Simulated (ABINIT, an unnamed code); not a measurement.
An ABINIT input for a self-consistent single point of Sr₃Ca (Pm-3m, 4 atoms in the cell) (DFT, PBEsol, plane waves, norm-conserving pseudopotentials (PseudoDojo nc-sr-04 PBEsol standard)):

```
# Sr3Ca, PseudoDojo nc-sr-04 PBEsol standard
pp_dirpath "./"
pseudos "Sr.upf, Ca.upf"
acell 3*1.0 Angstrom
rprim
         5.9887500000    0.0000000000    0.0000000000
         0.0000000000    5.9887500000    0.0000000000
         0.0000000000    0.0000000000    5.9887500000
natom 4
ntypat 2
znucl 38 20
typat 1 1 1 2
xcart
         0.0000000000    5.6585486644    5.6585486644
         5.6585486644    0.0000000000    5.6585486644
         5.6585486644    5.6585486644    0.0000000000
         0.0000000000    0.0000000000    0.0000000000
ecut 68 Ry
occopt 7
tsmear 0.136 eV
nband 27
kptopt 1
ngkpt 4 4 4
nshiftk 1
shiftk 0 0 0
nstep 100
tolvrs 1.0e-10
prtwf 0
prtden 0
enunit 1
```

Problem. Write the same calculation as an input for the unnamed code.

Solution. One input that does it (others would too):

Unnamed-code input:
```yaml
# Sr3Ca
crystal:
  lattice:
    - [5.988750, 0.000000, 0.000000]
    - [0.000000, 5.988750, 0.000000]
    - [0.000000, 0.000000, 5.988750]
  atoms:
    - { symbol: Sr, position: [0.000000, 0.500000, 0.500000] }
    - { symbol: Sr, position: [0.500000, 0.000000, 0.500000] }
    - { symbol: Sr, position: [0.500000, 0.500000, 0.000000] }
    - { symbol: Ca, position: [0.000000, 0.000000, 0.000000] }
kpoints:
  mp_grid:
    grid: [4, 4, 4]
hamiltonian:
  xc: pbesol
  pseudopotentials:
    paw: { folder: ./paw }
    kind: paw
scf:
  occupations:
    method: gaussian
    width: 0.136
output:
  forces: true
  eigenvalues: true
  stress: true
```

Basis settings and potentials, where a program has them, do not carry over. This input uses DFT, PBEsol, plane waves, PAW files made with PBE. Both were run: pressure -1.03 GPa in ABINIT and -1.02 in the unnamed code. The unnamed code's pressure is the one without its finite-basis correction.

On the unnamed code: the starting cell comes from a database of computed structures (which also holds hypothetical and non-ambient phases and stackings), without a prior relaxation at this level.

On ABINIT: the starting cell comes from a database of computed structures (which also holds hypothetical and non-ambient phases and stackings), without a prior relaxation at this level.
